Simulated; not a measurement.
Base system: CsPbBr3 in the cubic perovskite structure (space group Pm-3m, No. 221; a = 5.938 Å).

Method: r2SCAN (PAW, no SOC).

Before the change:

```
Quantity                                  Result
-------------------  ---------------------------
Band gap                                 2.03 eV
Lattice parameter a                      5.938 Å
Electron mass        0.091, 0.82, 0.82 mₑ (at R)
Hole mass                         0.17 mₑ (at R)
```

Now apply this change: every Pb is replaced by Ge, then cell and atoms are relaxed.

Tabulated Pauling electronegativity and covalent radius: Pb 2.33, 1.46 Å; Ge 2.01, 1.20 Å.

Problem. What happens to the band gap?

Solution. The band gap shrinks by 1.32 eV, from 2.03 eV to 0.71 eV.

Problem. What happens to the lattice parameter a?

Solution. The lattice parameter a falls by 0.394 Å (5.938 Å → 5.544 Å).

Problem. What happens to the electron mass?

Solution. The electron mass (degenerate bands, along [100]) changes from 0.091, 0.82, 0.82 mₑ (at R) to 0.046, 0.85, 0.85 mₑ (at R).

Problem. Predict the new hole mass.

Solution. The hole mass changes from 0.17 mₑ (at R) to 0.064 mₑ (at R).

Spin-orbit coupling, missing from the scalar runs, can matter with Pb. Masses are band curvatures over ±0.01 Å⁻¹ around the edge. No phonon test of stability was made. For CsGeBr3 in this form, whether it has been made was not checked. Many cubic perovskites are stable only at high temperature; tilts and polar distortions were not tested. This is not the structure that CsPbBr3 has at room temperature and ambient pressure.
